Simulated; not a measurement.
# A computed series for KBr: response to strain

Start from KBr in the rock salt structure (space group Fm-3m, No. 225; a = 6.705 Å). Axes: x, y, z lie along the cube axes.

Strains are applied to the cell and any free atomic positions relax; under biaxial strain the out-of-plane vector relaxes too.

Method: PBE, PAW, 420 eV (no SOC).

Candidates:
(a) biaxial strain +2.50 %, plane normal [111], relaxed out of plane
(b) biaxial strain +0.83 %, plane normal [111], relaxed out of plane
(c) biaxial strain −1.25 %, plane normal [111], relaxed out of plane

Order them by out-of-plane strain, highest first.

(c) biaxial strain −1.25 %, plane normal [111], relaxed out of plane (+1.21 %), (b) biaxial strain +0.83 %, plane normal [111], relaxed out of plane (-0.81 %), (a) biaxial strain +2.50 %, plane normal [111], relaxed out of plane (-2.49 %)

Whether these cells are dynamically stable was not tested.
